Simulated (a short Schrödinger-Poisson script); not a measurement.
System: MOS inversion layer, ZrO2 on p-type Si(100), at 300 K.

From the gate side: 11.4 nm ZrO2; 880 nm Si, acceptors 1.2e17 cm⁻³.

Constants are typed, rounded textbook-type inputs, not results; the design itself was drawn at random and stands for no fabricated device. ZrO2: permittivity 25, conduction-band edge (eV) 1.45, gap (eV) 5.7, electron mass (mₑ) 0.3. Si: permittivity 11.7, conduction-band edge (eV) 0, gap (eV) 1.124, Nv at 300 K (cm⁻³) 3.1e19.

Channel valleys (confinement mass, in-plane density-of-states mass, number): Δ2 0.916, 0.19, 2; Δ4 0.19, 0.417, 4. At the gate the conduction-band edge of layer 1 lies 1.96 eV − eVg above the Fermi level of the channel; the field vanishes at the back. Gaps are held at their typed values at every temperature. Mesh 0.03 nm at interfaces.

From a short Schrödinger-Poisson script (our own, NumPy): 1D Poisson equation in equilibrium, electrons quantum, Hartree (BenDaniel-Duke, 12 states a valley, the channel's in-plane mass for all, wave functions ending at the dielectric), parabolic valleys, classical holes, full ionisation, no traps, pinning or gate leakage.

| Vg (V) | electrons (cm⁻²) | C (μF/cm²) | Δ2 E0 (meV from the Fermi level) | Δ4 E0 (meV from the Fermi level) |
|---|---|---|---|---|
| 0.45 | 3.53e9 | 0.124 | 206.0 | 242.4 |
| 0.5 | 1.94e10 | 0.198 | 161.4 | 198.6 |
| 0.55 | 8.69e10 | 0.440 | 121.7 | 160.2 |
| 0.6 | 2.58e11 | 0.769 | 92.3 | 132.7 |
| 0.65 | 5.27e11 | 1.00 | 72.1 | 115.0 |
| 0.7 | 8.57e11 | 1.14 | 57.7 | 103.4 |
| 0.75 | 1.23e12 | 1.24 | 46.7 | 95.1 |
| 0.8 | 1.62e12 | 1.30 | 37.6 | 88.8 |
| 0.85 | 2.03e12 | 1.35 | 30.0 | 83.9 |
| 0.9 | 2.46e12 | 1.39 | 23.4 | 79.8 |
| 0.95 | 2.89e12 | 1.41 | 17.4 | 76.4 |
| 1 | 3.34e12 | 1.44 | 12.1 | 73.5 |
| 1.05 | 3.79e12 | 1.46 | 7.1 | 70.9 |
| 1.1 | 4.25e12 | 1.48 | 2.5 | 68.7 |
| 1.15 | 4.71e12 | 1.49 | -1.8 | 66.6 |
| 1.2 | 5.18e12 | 1.50 | -5.9 | 64.8 |
| 1.25 | 5.65e12 | 1.52 | -9.7 | 63.0 |
| 1.3 | 6.12e12 | 1.53 | -13.4 | 61.5 |
| 1.35 | 6.60e12 | 1.54 | -17.0 | 60.0 |

Gate voltages with under 1e9 electrons/cm² are left out.

Q: At Vg = 1.35 V the lowest Δ2 subband lies at -17.0 meV from the Fermi level. How many electrons does it hold, and what share of all?

A: The two-dimensional density of states is g m/(πħ²) = 1.59e11 cm⁻² meV⁻¹ (both spins), kT = 25.9 meV, so n = D kT ln(1 + exp(−E/kT)) = 4.41e12 cm⁻², 0.67 of the 6.60e12 cm⁻² in all.

Q: Compare the slope of the sheet density between 1.25 and 1.35 V with the geometric capacitance of the layers between gate and channel.

A: q Δn/ΔV = 1.52 μF/cm²; ε0/Σ(t/ε) = 1.94 μF/cm². The ratio is 0.78: the channel acts as a further capacitance in series.
